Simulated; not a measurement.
Starting geometry of a relaxation of a model of amorphous Ga26O36, as a machine-learned potential (CHGNet) left it. It is a model cell: composition and starting density were chosen by hand, and all elements were melted together. Formal charges leave 6 electrons over.

```
CELL_PARAMETERS angstrom
      9.15351     0.00000     0.00000
      0.00000     9.15351     0.00000
      0.00000     0.00000     9.15351
ATOMIC_POSITIONS crystal
  Ga 0.84527 0.00755 0.89371
  Ga 0.72275 0.11104 0.18308
  Ga 0.60098 0.33903 0.65485
  Ga 0.05555 0.31976 0.94394
  Ga 0.52526 0.83928 0.02849
  Ga 0.09838 0.60040 0.67357
  Ga 0.32149 0.25274 0.76553
  Ga 0.79068 0.49282 0.93201
  Ga 0.61048 0.45916 0.24931
  Ga 0.49649 0.17352 0.40890
  Ga 0.00195 0.88007 0.35256
  Ga 0.45280 0.48450 0.96718
  Ga 0.81700 0.02154 0.55011
  Ga 0.31165 0.43218 0.46949
  Ga 0.60232 0.80866 0.38774
  Ga 0.27627 0.32714 0.16855
  Ga 0.00154 0.29220 0.30528
  Ga 0.77342 0.67833 0.67953
  Ga 0.00224 0.71073 0.00226
  Ga 0.52752 0.98485 0.69668
  Ga 0.91541 0.30155 0.65993
  Ga 0.15951 0.07568 0.54678
  Ga 0.42751 0.66847 0.69995
  Ga 0.20430 0.91186 0.85509
  Ga 0.88466 0.59665 0.34204
  Ga 0.31749 0.97459 0.20762
  O  0.18572 0.96910 0.35893
  O  0.14511 0.70281 0.84370
  O  0.97357 0.49504 0.02043
  O  0.34109 0.94196 0.00754
  O  0.64020 0.41535 0.03379
  O  0.01408 0.21658 0.49487
  O  0.18714 0.09564 0.75704
  O  0.00061 0.71963 0.22528
  O  0.17080 0.41981 0.32477
  O  0.82156 0.69053 0.87936
  O  0.49314 0.67704 0.90889
  O  0.90054 0.20559 0.85434
  O  0.41293 0.48712 0.17200
  O  0.59735 0.70301 0.58128
  O  0.27347 0.60741 0.56522
  O  0.00373 0.93281 0.56318
  O  0.93052 0.63382 0.54734
  O  0.53095 0.98655 0.49032
  O  0.38820 0.16698 0.23262
  O  0.01487 0.91877 0.96362
  O  0.73412 0.93850 0.72329
  O  0.07850 0.40486 0.73746
  O  0.36436 0.86498 0.71474
  O  0.44635 0.45060 0.74681
  O  0.75999 0.45673 0.72410
  O  0.28108 0.34266 0.95481
  O  0.83286 0.40464 0.30757
  O  0.74548 0.21203 0.57430
  O  0.69042 0.64509 0.29262
  O  0.47201 0.83735 0.23089
  O  0.31722 0.23186 0.54012
  O  0.52332 0.39732 0.44794
  O  0.79229 0.92108 0.36981
  O  0.08682 0.22570 0.13060
  O  0.69033 0.96648 0.02662
  O  0.51369 0.17549 0.76833
```

Calculation: PBE, scalar-relativistic without spin-orbit coupling (plane waves to 420 eV, PAW). Sampling: the zone centre alone; Fermi-Dirac width 0.02 eV; no spin polarisation. The cell may change its volume, not its shape.

Neighbours within Ga-Ga 2.68 Å, Ga-O 2.44 Å, O-O 1.58 Å count as bonded. Two cations that share two anions don't count as bonded, nor two that share one unless they lie closer than Ga-Ga 2.61 Å.

### Question
What does the relaxation do?

### Answer
The energy falls by 37 meV/atom in 24 steps, and the largest force component goes from 1.37 to 0.024 eV/Å. The calculation finished and met its thresholds. The volume changes by +2.4 %, to 785.6 Å³ (the energy change holds a step of up to some meV/atom where a fresh plane-wave basis is taken at the new cell). Stress components of up to 2.4 GPa stay. Mean coordination at one set of cut-offs (metal atoms count anions alone where O, N, F or Cl are present): Ga 4.35 to 4.38, O 3.14 to 3.17.

### Question
How do the atoms move (Å, apart from the cell's own change and a common shift)?

### Answer

```json
[
 {"atom": "Ga17", "dx": "-0.51", "dy": "-0.57", "dz": "-0.31"},
 {"atom": "Ga10", "dx": "0.42", "dy": "-0.07", "dz": "-0.51"},
 {"atom": "Ga11", "dx": "0.06", "dy": "-0.35", "dz": "0.36"},
 {"atom": "Ga2", "dx": "0.21", "dy": "-0.33", "dz": "0.25"},
 {"atom": "O57", "dx": "-0.24", "dy": "0.18", "dz": "0.26"},
 {"atom": "O45", "dx": "-0.26", "dy": "0.00", "dz": "0.23"},
 {"atom": "Ga25", "dx": "0.15", "dy": "-0.19", "dz": "-0.24"},
 {"atom": "O43", "dx": "0.15", "dy": "0.16", "dz": "-0.23"},
 {"atom": "O49", "dx": "0.17", "dy": "0.05", "dz": "0.19"},
 {"atom": "O32", "dx": "-0.17", "dy": "-0.13", "dz": "-0.12"},
 {"atom": "O58", "dx": "-0.02", "dy": "-0.21", "dz": "-0.05"},
 {"atom": "O30", "dx": "-0.13", "dy": "-0.03", "dz": "0.15"},
 {"atom": "Ga16", "dx": "-0.13", "dy": "0.05", "dz": "0.13"},
 {"atom": "O50", "dx": "0.14", "dy": "0.11", "dz": "0.08"},
 {"atom": "O42", "dx": "0.02", "dy": "0.00", "dz": "0.18"},
 {"atom": "O27", "dx": "-0.09", "dy": "-0.10", "dz": "0.10"},
 {"atom": "Ga18", "dx": "0.10", "dy": "-0.01", "dz": "-0.13"},
 {"atom": "O39", "dx": "0.06", "dy": "-0.14", "dz": "0.04"},
 {"atom": "Ga20", "dx": "0.04", "dy": "0.11", "dz": "-0.11"},
 {"atom": "Ga26", "dx": "-0.07", "dy": "-0.01", "dz": "0.14"},
 {"atom": "O53", "dx": "-0.08", "dy": "-0.08", "dz": "-0.10"},
 {"atom": "O48", "dx": "-0.10", "dy": "0.08", "dz": "-0.07"},
 {"atom": "O41", "dx": "0.13", "dy": "0.00", "dz": "0.07"},
 {"atom": "O35", "dx": "-0.05", "dy": "0.11", "dz": "0.07"},
 {"atom": "O37", "dx": "0.05", "dy": "0.02", "dz": "0.13"},
 {"atom": "O51", "dx": "0.02", "dy": "0.03", "dz": "-0.14"},
 {"atom": "Ga23", "dx": "0.10", "dy": "0.03", "dz": "0.09"},
 {"atom": "O60", "dx": "0.02", "dy": "0.10", "dz": "-0.08"},
 {"atom": "O56", "dx": "0.06", "dy": "0.10", "dz": "0.06"},
 {"atom": "Ga8", "dx": "-0.05", "dy": "0.01", "dz": "-0.12"},
 {"atom": "Ga13", "dx": "0.09", "dy": "0.08", "dz": "0.02"},
 {"atom": "O44", "dx": "-0.01", "dy": "0.10", "dz": "-0.06"},
 {"atom": "Ga19", "dx": "-0.06", "dy": "0.03", "dz": "-0.09"},
 {"atom": "Ga5", "dx": "-0.07", "dy": "0.07", "dz": "0.06"},
 {"atom": "Ga3", "dx": "-0.07", "dy": "0.01", "dz": "-0.09"},
 {"atom": "Ga6", "dx": "0.09", "dy": "0.05", "dz": "-0.04"},
 {"atom": "O36", "dx": "-0.04", "dy": "0.01", "dz": "-0.10"},
 {"atom": "Ga22", "dx": "-0.03", "dy": "0.10", "dz": "0.00"},
 {"atom": "O29", "dx": "-0.07", "dy": "0.05", "dz": "-0.06"},
 {"atom": "O52", "dx": "-0.03", "dy": "0.08", "dz": "-0.06"},
 {"atom": "Ga4", "dx": "0.02", "dy": "0.09", "dz": "-0.04"},
 {"atom": "O59", "dx": "0.05", "dy": "-0.04", "dz": "0.08"},
 {"atom": "O40", "dx": "0.05", "dy": "0.08", "dz": "0.01"},
 {"atom": "O47", "dx": "0.01", "dy": "0.09", "dz": "0.00"},
 {"atom": "Ga21", "dx": "-0.04", "dy": "0.04", "dz": "-0.06"},
 {"atom": "O61", "dx": "0.01", "dy": "0.02", "dz": "0.08"},
 {"atom": "O46", "dx": "-0.07", "dy": "0.01", "dz": "-0.04"},
 {"atom": "O55", "dx": "0.06", "dy": "-0.02", "dz": "0.04"},
 {"atom": "Ga1", "dx": "-0.05", "dy": "0.06", "dz": "-0.01"},
 {"atom": "Ga7", "dx": "-0.02", "dy": "-0.03", "dz": "0.06"},
 {"atom": "Ga15", "dx": "0.06", "dy": "0.01", "dz": "0.04"},
 {"atom": "O38", "dx": "0.00", "dy": "0.06", "dz": "-0.03"},
 {"atom": "O62", "dx": "-0.01", "dy": "0.06", "dz": "-0.03"},
 {"atom": "O34", "dx": "0.02", "dy": "0.02", "dz": "-0.06"},
 {"atom": "Ga9", "dx": "0.07", "dy": "0.00", "dz": "0.01"},
 {"atom": "O28", "dx": "0.03", "dy": "0.05", "dz": "-0.02"},
 {"atom": "Ga12", "dx": "0.04", "dy": "-0.02", "dz": "0.04"},
 {"atom": "O33", "dx": "-0.02", "dy": "-0.04", "dz": "0.03"},
 {"atom": "O31", "dx": "0.05", "dy": "0.01", "dz": "0.00"},
 {"atom": "O54", "dx": "-0.04", "dy": "0.02", "dz": "-0.02"},
 {"atom": "Ga14", "dx": "-0.03", "dy": "-0.03", "dz": "0.00"},
 {"atom": "Ga24", "dx": "0.00", "dy": "0.01", "dz": "0.03"}
]
```
